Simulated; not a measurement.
Consider SnSe2 in the CdI2 type structure (space group P-3m1, No. 164; layered, stacked along the Cartesian z axis).

```yaml
crystal:
  lattice:
    - [3.82584, 0.00000, 0.00000]
    - [-1.91292, 3.31327, 0.00000]
    - [0.00000, 0.00000, 6.23092]
  atoms:
    - { symbol: Sn, position: [0.00000, 0.00000, 0.00000] }
    - { symbol: Se, position: [0.33333, 0.66667, 0.25294] }
    - { symbol: Se, position: [0.66667, 0.33333, 0.74706] }
```

Cartesian axes are those of the cell as printed.

The values are results of DFT with r2SCAN+rVV10, PAW potentials and a 500 eV plane-wave cutoff, without spin-orbit coupling, not measurements.

For the base:

The band gap is 0.94 eV. The gap character is indirect, K–Γ (71 % along) → k = (0, -1/2, 1/3) in the run's primitive reciprocal basis.

It is then changed as follows: biaxial strain −0.83 %, plane normal [001], relaxed out of plane (Cartesian); in-plane vectors clamped, the third vector and the atoms free.

Question: What does the calculation give for the out-of-plane strain, band gap and gap character after the change?

Answer: The out-of-plane strain amounts to +0.77 %; the band gap is nearly the same (0.93 eV after the change, 0.94 eV before); the gap character changes from indirect, K–Γ (71 % along) → k = (0, -1/2, 1/3) in the run's primitive reciprocal basis to indirect, with the valence-band maximum now off the K–Γ line, in the Γ–M direction in plane and 1/6 of the reciprocal vector out of plane (a point of the 10×10×6 k-mesh, so its place is approximate) → k = (0, -1/2, 1/3) in the run's primitive reciprocal basis.

Whether these cells are dynamically stable was not tested.
